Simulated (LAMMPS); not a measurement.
One set-up with several potentials: Fe (bcc), a cell about 110 Å long along the (001) normal with half to two thirds of it melted and the whole then held at 1630 K and zero normal pressure.

Models:
- EAM-type FeCr.cdeam: classical MD, pair style eam/cd, file FeCr.cdeam (LAMMPS); Stukowski, Sadigh, Erhart and Caro, Model Simul Mater Sci Eng, 7, 075005 (2009)
- EAM-type Fe_mm.eam.fs: classical MD, pair style eam/fs, file Fe_mm.eam.fs (LAMMPS); Mendelev, Han, Srolovitz, Ackland, Sun and Asta, Phil Mag A, 83, 3977-3994 (2003)
- EAM-type VFe_mm.eam.fs: classical MD, pair style eam/fs, file VFe_mm.eam.fs (LAMMPS)
- MEAM AlSiMgCuFe.meam: classical MD, pair style meam, file AlSiMgCuFe.meam (LAMMPS); Jelinek, Groh, Horstemeyer, Houze, Kim, Wagner, Moitra and Baskes, Phys Rev B, 85, 245102 (2012)

```
potential                     speed          direction  rough cost (ms per atom and simulated ps)
----------------------  -----------  -----------------  -----------------------------------------
EAM-type FeCr.cdeam      62 ± 3 m/s  the crystal grows                                     1 to 3
EAM-type Fe_mm.eam.fs    63 ± 3 m/s  the crystal grows                                   0.3 to 1
EAM-type VFe_mm.eam.fs   79 ± 3 m/s  the crystal grows                                   0.3 to 1
MEAM AlSiMgCuFe.meam    115 ± 6 m/s  the crystal grows                                    3 to 10
```

Costs are rough: whole-run CPU time with set-up and analysis, from shared machines, in bands a factor of about three wide.

Caution: in nature this polymorph isn't the stable one over the whole range of temperature at this pressure, and short runs keep a crystal in its starting form.

Uncertainties are statistical and leave out the potential's own error.
